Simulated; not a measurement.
BN (R3m), PBEsol+D3BJ, rigid bands: N_c = 5.17e19 cm⁻³ at 300 K and an electron conductivity mass of 0.767 mₑ along z (a = (1.25, 0.72, 3.19) Å; b = (-1.25, 0.72, 3.19) Å; c = (0.00, -1.44, 3.19) Å).

Q: For 1e17 electrons per cm³ at 300 K, place the Fermi level, estimate the Seebeck coefficient of a parabolic band with constant τ, and give mobility and conductivity for τ = 20 fs.

A: The level lies k_BT ln(N_c/n) = 0.162 eV below the conduction-band minimum. S ≈ −(k_B/e)[ln(N_c/n) + 5/2] = -754 μV/K, against -756 μV/K from the full bands (mean over directions). μ = eτ/m = 45.9 cm²/(V·s) and σ = neμ = 0.735 S/cm. τ is assumed, not computed.

Band transport and this doping are assumed; polarons and phonon drag are left out. Spin-orbit coupling is left out. Geometry: cell and atoms relaxed with PBEsol+D3(BJ).

Computed structure, not matched to a measured one here, so possibly hypothetical: BN (R3m).
